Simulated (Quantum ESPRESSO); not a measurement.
## Worked example: self-consistent single point of Cr (Im-3m, 2 atoms in the cell) in Quantum ESPRESSO

Computed with PBE, PSlibrary PAW (PBE) pseudopotentials (plane waves; Quantum ESPRESSO).

Input as run:

```fortran
&CONTROL
 calculation = 'scf'
 outdir = './out'
 pseudo_dir = './'
 tprnfor = .true.
 tstress = .true.
/
&SYSTEM
 ibrav = 0
 nat = 2
 ntyp = 1
 ecutwfc = 55
 ecutrho = 495
 occupations = 'smearing'
 smearing = 'gauss'
 degauss = 0.019992
 nspin = 2
 starting_magnetization(1) = 0.214
/
&ELECTRONS
 conv_thr = 1.0d-10
 mixing_beta = 0.3
/
ATOMIC_SPECIES
Cr    51.9961  Cr.pbe-spn-kjpaw_psl.1.0.0.UPF
CELL_PARAMETERS {angstrom}
   3.039560000     0.000000000     0.000000000
   0.000000000     3.039560000     0.000000000
   0.000000000     0.000000000     3.039560000
ATOMIC_POSITIONS {bohr}
Cr    0.000000000    0.000000000    0.000000000
Cr    2.871967970    2.871967970    2.871967970
K_POINTS {automatic}
9 9 9  0 0 0
```

Log, with long lists cut:

```
     file Cr.pbe-spn-kjpaw_psl.1.0.0.UPF: wavefunction(s)  3S 3P 3D renormalized
     Found identity + ( -0.5000 -0.5000 -0.5000) symmetry
     This is a supercell, fractional translations are disabled
     Message from routine setup:
     using ibrav=0 with symmetry is DISCOURAGED, use correct ibrav instead
     G-vector sticks info
     --------------------
     sticks:   dense  smooth     PW     G-vecs:    dense   smooth      PW
     Sum        1305     577    177                35273    10395    1791

     bravais-lattice index     =            0
     lattice parameter (alat)  =       5.7439  a.u.
     unit-cell volume          =     189.5085 (a.u.)^3
     number of atoms/cell      =            2
     number of atomic types    =            1
     number of electrons       =        28.00
     number of Kohn-Sham states=           18
     kinetic-energy cutoff     =      55.0000  Ry
     charge density cutoff     =     495.0000  Ry
     scf convergence threshold =      1.0E-10
     mixing beta               =       0.3000
     number of iterations used =            8  plain     mixing
     Exchange-correlation= SLA  PW   PBX  PBC
                           (   1   4   3   4   0   0   0)

     crystal axes: (cart. coord. in units of alat)
               a(1) = (   1.000000   0.000000   0.000000 )
               a(2) = (   0.000000   1.000000   0.000000 )
               a(3) = (   0.000000   0.000000   1.000000 )

     reciprocal axes: (cart. coord. in units 2 pi/alat)
               b(1) = (  1.000000  0.000000  0.000000 )
               b(2) = (  0.000000  1.000000  0.000000 )
               b(3) = (  0.000000  0.000000  1.000000 )

     ./Cr.pbe-spn-kjpaw_psl.1.0.0.UPF
     Pseudo is Projector augmented-wave + core cor, Zval = 14.0
     Shape of augmentation charge: PSQ
     Using radial grid of 1183 points,  6 beta functions with:
     Q(r) pseudized with 0 coefficients

     atomic species   valence    mass     pseudopotential
     Cr               14.00    51.99610     Cr( 1.00)

     Starting magnetic structure
     atomic species   magnetization
     Cr              0.214

     48 Sym. Ops., with inversion, found

   Cartesian axes

     site n.     atom                  positions (alat units)
         1        Cr     tau(   1) = (   0.0000000   0.0000000   0.0000000  )
         2        Cr     tau(   2) = (   0.5000000   0.5000000   0.5000000  )

     number of k points=    35  Gaussian smearing, width (Ry)=  0.0200
                       cart. coord. in units 2pi/alat
        k(    1) = (   0.0000000   0.0000000   0.0000000), wk =   0.0013717
        k(    2) = (   0.0000000   0.0000000   0.1111111), wk =   0.0082305
        k(    3) = (   0.0000000   0.0000000   0.2222222), wk =   0.0082305
   [... 32 lines left out ...]

     Dense  grid:    35273 G-vectors     FFT dimensions: (  45,  45,  45)

     Smooth grid:    10395 G-vectors     FFT dimensions: (  27,  27,  27)

     Initial potential from superposition of free atoms

     starting charge      27.9985, renormalised to      28.0000

     Self-consistent Calculation

     iteration #  1     ecut=    55.00 Ry     beta= 0.30
     Davidson diagonalization with overlap
     ethr =  1.00E-02,  avg # of iterations =  2.5

     Threshold (ethr) on eigenvalues was too large:
     Diagonalizing with lowered threshold

     Davidson diagonalization with overlap
     ethr =  4.86E-04,  avg # of iterations =  3.5

     total energy              =    -496.26692953 Ry
     estimated scf accuracy    <       0.18591521 Ry

     total magnetization       =     3.17 Bohr mag/cell
     absolute magnetization    =     3.17 Bohr mag/cell

     iteration #  2     ecut=    55.00 Ry     beta= 0.30
     Davidson diagonalization with overlap
     ethr =  6.64E-04,  avg # of iterations =  1.7

     total energy              =    -496.30691821 Ry
     estimated scf accuracy    <       0.06174577 Ry

     total magnetization       =     3.05 Bohr mag/cell
     absolute magnetization    =     3.05 Bohr mag/cell

     iteration #  3     ecut=    55.00 Ry     beta= 0.30
     Davidson diagonalization with overlap
     ethr =  2.21E-04,  avg # of iterations =  2.8

     total energy              =    -496.32849874 Ry
     estimated scf accuracy    <       0.04015759 Ry

     total magnetization       =     2.26 Bohr mag/cell
     absolute magnetization    =     2.26 Bohr mag/cell

   [... 18 blocks of this kind left out ...]

     iteration # 22     ecut=    55.00 Ry     beta= 0.30
     Davidson diagonalization with overlap
     ethr =  3.02E-12,  avg # of iterations =  6.6

     total energy              =    -496.39310419 Ry
     estimated scf accuracy    <          9.0E-10 Ry

     total magnetization       =    -0.00 Bohr mag/cell
     absolute magnetization    =     0.00 Bohr mag/cell

     iteration # 23     ecut=    55.00 Ry     beta= 0.30
     Davidson diagonalization with overlap
     ethr =  3.02E-12,  avg # of iterations =  4.9

     Magnetic moment per site  (integrated on atomic sphere of radius R)
     atom   1 (R=0.357)  charge= 12.3608  magn= -0.0001
     atom   2 (R=0.357)  charge= 12.3611  magn=  0.0001

     End of self-consistent calculation

 ------ SPIN UP ------------

          k = 0.0000 0.0000 0.0000 (  1309 PWs)   bands (ev):

   -56.3917 -56.2295 -27.7570 -27.7570 -27.7570 -27.4101 -27.4101 -27.4101
     8.3234  12.2182  12.2182  14.7947  14.7947  14.7947  16.4021  16.4021
    17.3604  17.3604

          k = 0.0000 0.0000 0.1111 (  1321 PWs)   bands (ev):

   -56.3861 -56.2336 -27.7560 -27.7459 -27.7459 -27.4304 -27.4200 -27.4200
     8.5529  12.3199  12.3312  14.7864  14.7864  14.8659  16.2642  16.4533
    17.1055  17.1055

   [... 33 blocks of this kind left out ...]

 ------ SPIN DOWN ----------

          k = 0.0000 0.0000 0.0000 (  1309 PWs)   bands (ev):

   -56.3917 -56.2295 -27.7570 -27.7570 -27.7570 -27.4101 -27.4101 -27.4101
     8.3234  12.2182  12.2182  14.7947  14.7947  14.7947  16.4020  16.4020
    17.3604  17.3604

          k = 0.0000 0.0000 0.1111 (  1321 PWs)   bands (ev):

   -56.3861 -56.2336 -27.7560 -27.7459 -27.7459 -27.4304 -27.4200 -27.4200
     8.5529  12.3199  12.3311  14.7864  14.7864  14.8659  16.2641  16.4532
    17.1055  17.1055

   [... 33 blocks of this kind left out ...]

     the Fermi energy is    15.4762 ev

!    total energy              =    -496.39310419 Ry
     estimated scf accuracy    <          6.7E-11 Ry
     smearing contrib. (-TS)   =      -0.00532841 Ry
     internal energy E=F+TS    =    -496.38777578 Ry

     The total energy is F=E-TS. E is the sum of the following terms:
     one-electron contribution =    -136.39756236 Ry
     hartree contribution      =      81.08110528 Ry
     xc contribution           =     -44.23330137 Ry
     ewald contribution        =    -248.36271283 Ry
     one-center paw contrib.   =    -148.47530450 Ry

     total magnetization       =    -0.00 Bohr mag/cell
     absolute magnetization    =     0.00 Bohr mag/cell

     convergence has been achieved in  23 iterations

     Forces acting on atoms (cartesian axes, Ry/au):

     atom    1 type  1   force =     0.00000000    0.00000000    0.00000000
     atom    2 type  1   force =     0.00000000    0.00000000    0.00000000

     Total force =     0.000000     Total SCF correction =     0.000000

          total   stress  (Ry/bohr**3)                   (kbar)     P=     -334.72
  -0.00227540   0.00000000   0.00000000         -334.72        0.00        0.00
   0.00000000  -0.00227540   0.00000000            0.00     -334.72        0.00
   0.00000000   0.00000000  -0.00227540            0.00        0.00     -334.72

   JOB DONE.
```

The run converged in 23 iterations.

The starting cell comes from a database of computed structures (which also holds hypothetical and non-ambient phases and stackings), without a prior relaxation at this level. Its lattice was rescaled by a random factor within 2.5 % of one. The starting moments vanished: the run ended non-magnetic, which need not be the lowest state. With a pressure of about -33 GPa the cell is away from its equilibrium volume at this level.

Cost on one core of a shared machine: roughly 3 min.
